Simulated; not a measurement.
## A computed series for MgS: response to strain

The reference is MgS in the rock salt structure (space group Fm-3m, No. 225).

```
CELL_PARAMETERS angstrom
      0.00000     2.61484     2.61484
      2.61484     0.00000     2.61484
      2.61484     2.61484     0.00000
ATOMIC_POSITIONS crystal
  Mg 0.00000 0.00000 0.00000
  S  0.50000 0.50000 0.50000
```

Cartesian axes are those of the cell as printed.

Strains are applied to the cell and any free atomic positions relax; under biaxial strain the out-of-plane vector relaxes too.

Computed with PBE, PAW, 420 eV (scalar-relativistic without spin-orbit coupling).

Notes on the quantities. energy relative to the base: free energy F.

```json
[
 {"biaxial strain, plane normal [001], relaxed out of plane (%)": "-3", "energy relative to the base (meV/atom)": "17.7"},
 {"biaxial strain, plane normal [001], relaxed out of plane (%)": "-2.5", "energy relative to the base (meV/atom)": "?"},
 {"biaxial strain, plane normal [001], relaxed out of plane (%)": "-2", "energy relative to the base (meV/atom)": "7.5"},
 {"biaxial strain, plane normal [001], relaxed out of plane (%)": "-1.5", "energy relative to the base (meV/atom)": "4.2"},
 {"biaxial strain, plane normal [001], relaxed out of plane (%)": "-1", "energy relative to the base (meV/atom)": "1.8"},
 {"biaxial strain, plane normal [001], relaxed out of plane (%)": "-0.5", "energy relative to the base (meV/atom)": "0.4"},
 {"biaxial strain, plane normal [001], relaxed out of plane (%)": "0", "energy relative to the base (meV/atom)": "0.0"}
]
```

Question: Fit ΔE = Aε² + Bε³ (ε in %) to the rows shown and predict the withheld row.

Answer: Least squares on the printed values gives A = 1.72 and B = -0.082 meV/atom (largest residual 0.1 meV/atom); this predicts 12.0 meV/atom, and the run gives 12.0 meV/atom, in agreement.

No phonon test of stability was made.
